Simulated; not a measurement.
Ge3Si (I4/mmm, No. 139; start mp-1187004): equilibrium lattice constant a by level of theory

No measured value is used here.

```tsv
level (code)	value (Å)
LDA	3.842
PBE	3.954
PBEsol	3.892
PBE-D3(BJ)	3.904
r²SCAN	3.772
r²SCAN+rVV10	3.768
```

LDA, PBE, PBEsol, PBE-D3(BJ), r²SCAN, r²SCAN+rVV10: the relaxation could not lower the start's symmetry, so the cell can be a saddle point above a distorted one. r²SCAN and r²SCAN+rVV10 relax to a cell much longer along c than the other levels do, so their short a does not mean a small volume: both cells are larger than LDA's. In the PBE-D3(BJ) run an interatomic distance lies near a switch of the dispersion term, which can move the cell. Cutoffs differ between the levels. The program's density-functional and Hartree–Fock values are scalar-relativistic unless marked +SOC, with PAW data made under PBE.

The start is a Materials Project structure. This ordered tetragonal phase is hypothetical: real Si–Ge alloys have the diamond structure.

The program is a quantum-chemistry and plane-wave code.
